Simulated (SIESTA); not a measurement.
A self-consistent single point of KRb3 (P1, 4 atoms in the cell) with SIESTA.

Method: GGA PBEsol, numerical atomic orbitals DZP, PseudoDojo PBEsol standard norm-conserving potentials (rewritten from UPF to PSML) (SIESTA).

The change in words: lattice scaled by 0.98. Reference geometry:
```
KRb3
1.0
    7.14149     0.00000     0.00000
    0.00000     7.14149     0.00000
    0.00000     0.00000     7.14149
K Rb
1 3
Direct
  0.98927   0.00356   0.00897
  0.01061   0.49940   0.48530
  0.49324   0.99526   0.49963
  0.50688   0.50179   0.00611
```

Reference input (self-consistent single point, DFT, GGA PBEsol, numerical atomic orbitals DZP, PseudoDojo PBEsol standard norm-conserving potentials (rewritten from UPF to PSML)): XC.functional = GGA; XC.authors = PBEsol; potentials = PseudoDojo PBEsol standard; PAO.BasisSize = DZP; PAO.EnergyShift = 0.005 Ry; MeshCutoff = 350 Ry; kgrid.MonkhorstPack = 3 3 3; OccupationFunction = FD; ElectronicTemperature = 0.05 eV; MaxSCFIterations = 150; SCF.Mixer.Method = Pulay; SCF.Mixer.Weight = 0.1. This run's input differs from it in these lines:

```diff
@@ -10,3 +10,3 @@
 %endblock ChemicalSpeciesLabel
-LatticeConstant              7.141490 Ang
+LatticeConstant              6.998660 Ang
 %block LatticeVectors
@@ -18,6 +18,6 @@
 %block AtomicCoordinatesAndAtomicSpecies
-    -0.076642471    0.025416563    0.064030599  1
-     0.075742643    3.566460106    3.465765097  2
-     3.522504235   -0.033879229    3.568102649  2
-     3.619885593    3.583499701    0.043598796  2
+    -0.075109619    0.024908231    0.062749986  1
+     0.074227788    3.495130804    3.396449698  2
+     3.452054052   -0.033201643    3.496740496  2
+     3.547487779    3.511829607    0.042726819  2
 %endblock AtomicCoordinatesAndAtomicSpecies
```

Output, abridged:

```
        iscf     Eharris(eV)        E_KS(eV)     FreeEng(eV)     dDmax    Ef(eV) dHmax(eV)
   scf:    1    -3021.282107    -3022.210778    -3022.248179  0.558757 -2.751202  1.476141
   scf:    2    -3022.261392    -3022.236318    -3022.273725  0.015250 -2.762583  1.279446
   scf:    3    -3022.367176    -3022.310843    -3022.348275  0.090248 -2.838499  0.208186
   scf:    4    -3022.312346    -3022.311827    -3022.349254  0.007829 -2.848256  0.072723
   scf:    5    -3022.312185    -3022.312016    -3022.349442  0.003058 -2.846048  0.030425
   scf:    6    -3022.312072    -3022.312052    -3022.349478  0.002992 -2.845674  0.010098
   scf:    7    -3022.312059    -3022.312056    -3022.349482  0.000488 -2.846268  0.001252
   scf:    8    -3022.312057    -3022.312056    -3022.349483  0.000174 -2.846264  0.000995
   scf:    9    -3022.312057    -3022.312057    -3022.349483  0.000049 -2.846189  0.000067
SCF Convergence by DM+H criterion
max |DM_out - DM_in|         :     0.0000489581
max |H_out - H_in|      (eV) :     0.0000667116
SCF cycle converged after 9 iterations

Using DM_out to compute the final energy and forces

siesta: E_KS(eV) =            -3022.3121

siesta: E_KS - E_eggbox =     -3022.3121

siesta: Atomic forces (eV/Ang):
     1    0.029558   -0.008146   -0.048329
     2   -0.035347   -0.001699    0.068824
     3    0.022016    0.018269    0.028657
     4   -0.016271   -0.008436   -0.049053
   Tot   -0.000044   -0.000011    0.000100
   Max    0.068824
   Res    0.033723    sqrt( Sum f_i^2 / 3N )
   Max    0.068824    constrained

Stress tensor Voigt[x,y,z,yz,xz,xy] (kbar):       -1.53       -1.59       -1.45       -0.03       -0.02       -0.01
(Free)E + p*V (eV/cell)    -3022.0237
   [... lines left out ...]
siesta: FreeEng =     -3022.349483
   [... lines left out ...]
siesta:    -0.000955   -0.000007   -0.000011
siesta:    -0.000007   -0.000990   -0.000018
siesta:    -0.000011   -0.000018   -0.000906

siesta: Cell volume =        342.803058 Ang**3

siesta: Pressure (static):
siesta:                Solid            Molecule  Units
siesta:           0.00001035          0.00000711  Ry/Bohr**3
siesta:           0.00095035          0.00065297  eV/Ang**3
siesta:           1.52262321          1.04617911  kBar
```

The run converged in 9 iterations. Against the reference run the free energy goes up by 1.6 meV/atom, the pressure goes from -0.05 to 0.15 GPa and the largest force goes from 0.068 to 0.077 eV/Å.

The starting cell comes from a database of computed structures (which also holds hypothetical and non-ambient phases and stackings), without a prior relaxation at this level. Its atoms were displaced at random from the sites of space group no. 221. For this run, on top of that: lattice scaled by 0.98. Values carry the incompleteness of an atom-centred basis.
